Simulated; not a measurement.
Cell and atoms of amorphous In9Ga9Zn9O34H2:

```
Ga9In9Zn9H2O34
1.0
    9.20045     0.00000     0.00000
    0.00000     9.20045     0.00000
    0.00000     0.00000     9.20045
In Ga Zn O H
9 9 9 34 2
Direct
  0.35263   0.13771   0.09518
  0.15655   0.70663   0.53606
  0.20295   0.78258   0.18624
  0.19578   0.97264   0.81928
  0.77358   0.71033   0.38958
  0.97452   0.28509   0.69557
  0.99281   0.02671   0.30201
  0.93143   0.60176   0.06704
  0.55123   0.75201   0.72684
  0.98952   0.26770   0.02765
  0.69536   0.41872   0.54390
  0.27032   0.61247   0.85161
  0.55275   0.69917   0.09292
  0.29753   0.29281   0.80477
  0.42293   0.92516   0.39454
  0.22917   0.44763   0.19268
  0.91452   0.62061   0.73055
  0.61242   0.39386   0.17606
  0.67053   0.39196   0.86400
  0.56284   0.10228   0.72008
  0.85594   0.93913   0.90791
  0.85422   0.95435   0.61233
  0.64479   0.12442   0.40497
  0.94176   0.30106   0.35623
  0.67367   0.07422   0.09901
  0.43679   0.60261   0.38585
  0.32786   0.24802   0.47263
  0.18148   0.59653   0.04179
  0.38945   0.11129   0.85029
  0.71020   0.56750   0.71032
  0.44413   0.50162   0.18838
  0.70249   0.32188   0.34408
  0.00450   0.40831   0.18288
  0.70289   0.85723   0.07567
  0.51255   0.05726   0.24147
  0.70560   0.26052   0.68115
  0.27230   0.26612   0.27320
  0.96228   0.78731   0.21913
  0.18925   0.28573   0.98150
  0.19610   0.24018   0.63899
  0.21423   0.58837   0.35028
  0.78216   0.96410   0.41428
  0.40405   0.46043   0.79482
  0.48187   0.43263   0.52358
  0.88827   0.09581   0.06549
  0.68960   0.93328   0.75795
  0.90556   0.42126   0.52581
  0.43138   0.78231   0.23357
  0.93740   0.74361   0.89003
  0.50272   0.77010   0.50742
  0.44844   0.72048   0.92501
  0.89597   0.39202   0.89407
  0.10722   0.54343   0.71912
  0.70200   0.55087   0.07256
  0.98161   0.05340   0.75437
  0.58806   0.25940   0.02601
  0.46603   0.08783   0.52309
  0.93397   0.75294   0.57202
  0.19866   0.96962   0.05380
  0.21120   0.90200   0.39710
  0.27608   0.78216   0.71923
  0.44723   0.45425   0.62679
  0.78940   0.83733   0.13781
```

Level of theory: PBE, scalar-relativistic without spin-orbit coupling (plane waves to 420 eV, PAW). Neutral PBE cell, which sets geometry, pressure and energy: sampling: a 2×2×2 Γ-centred mesh; Fermi-Dirac width 0.02 eV; no spin polarisation. The usual formal charges leave 6 electrons over, so the level spacing at the Fermi energy parts defect or band states and needn't be the band gap.

It comes from a melt-quench run on a machine-learned potential (CHGNet), relaxed afterwards by DFT. O atoms were pushed apart under 1.9 Å during the dynamics, to hinder bonds among them. The hot cell started wider than the set density and was brought back towards it in steps. It is the lowest in DFT energy of 2 quenches. It is a model cell: composition and starting density were chosen by hand, and all elements were melted together. No dispersion term was used. Its density started from a set value of 5.96 and ended at 5.96 g/cm³. The simulated quench (nominally 530 K/ps over its main leg) is rapid and tends to freeze in more defects than a deposited or slowly cooled glass has. One small periodic cell is one sample of the glass; other quenches scatter about these values. The volume was held where the preparation left it.

### Question
Give the pressure, the energy against reference phases and the spacing of the highest filled and lowest empty levels.

### Answer

```json
{
 "Pressure on a 2×2×2 Γ-centred mesh": "3.51 GPa",
 "Largest force and stress component on that mesh (the relaxation ran on the zone centre alone)": "0.24 eV/Å and 4.6 GPa",
 "Energy relative to spinel ZnGa2O4 + bixbyite In2O3 + wurtzite ZnO + H2 gas + tetragonal indium (lowest mix at this level among the phases computed, not always the ambient ones)": "0.174 eV/atom",
 "Level spacing at the Fermi energy on a 2×2×2 Γ-centred mesh (PBE)": "within the smearing (under twice its width)"
}
```

### Question
At PBE and the zone centre, how localised are the states just below and above the Fermi level (participation number: the atoms over which a state spreads)?

### Answer
The highest filled state is spread over 32.7 atoms' worth, largest on In5, with weights by element (charge in smoothed Voronoi cells) O 0.50, In 0.30, Zn 0.11. The lowest empty state is spread over 24.3 atoms' worth, largest on In7, with weights by element (charge in smoothed Voronoi cells) O 0.49, In 0.27, Zn 0.13.

The spare electrons fill defect levels or the bottom of the conduction band, and the levels at the Fermi energy are partly filled.

Neighbours within In-In 3.12 Å, In-Ga 2.90 Å, In-Zn 2.90 Å, In-O 2.82 Å, In-H 2.08 Å, Ga-Ga 2.68 Å, Ga-Zn 2.68 Å, Ga-O 2.34 Å, Ga-H 1.84 Å, Zn-Zn 2.68 Å, Zn-O 2.48 Å, Zn-H 1.84 Å, O-O 1.58 Å, O-H 1.16 Å, H-H 0.90 Å count as bonded. Two cations that share two anions don't count as bonded, nor two that share one unless they lie closer than In-In 3.04 Å, In-Ga 2.82 Å, In-Zn 2.82 Å, Ga-Ga 2.61 Å, Ga-Zn 2.61 Å, Zn-Zn 2.61 Å.
